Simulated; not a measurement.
## Response to strain in BaZrO3

Consider BaZrO₃ in the cubic perovskite structure (space group Pm-3m, No. 221).

```
CELL_PARAMETERS angstrom
      4.22716     0.00000     0.00000
      0.00000     4.22716     0.00000
      0.00000     0.00000     4.22716
ATOMIC_POSITIONS crystal
  Ba 0.00000 0.00000 0.00000
  Zr 0.50000 0.50000 0.50000
  O  0.50000 0.00000 0.50000
  O  0.00000 0.50000 0.50000
  O  0.50000 0.50000 0.00000
```

Cartesian axes are those of the cell as printed.

Strains are applied to the cell and any free atomic positions relax; under biaxial strain the out-of-plane vector relaxes too.

Calculations: PBE/PAW, no SOC.

| biaxial strain, plane normal [001], relaxed out of plane (%) | band gap (eV) |
|---|---|
| 0 | 3.18 |
| 0.6 | 3.13 |
| 1.2 | 3.08 |
| 1.8 | 3.03 |
| 2.4 | ? |
| 3 | 2.94 |

Fit E_g = E₀ + Dε (ε in %) to the rows shown and predict the withheld row.

Least squares on the printed values gives E₀ = 3.18 eV, D = -80.2 meV per % of strain (largest residual 0.00 eV); this predicts 2.99 eV, and the run gives 2.98 eV, in agreement.

Whether these cells are dynamically stable was not tested.
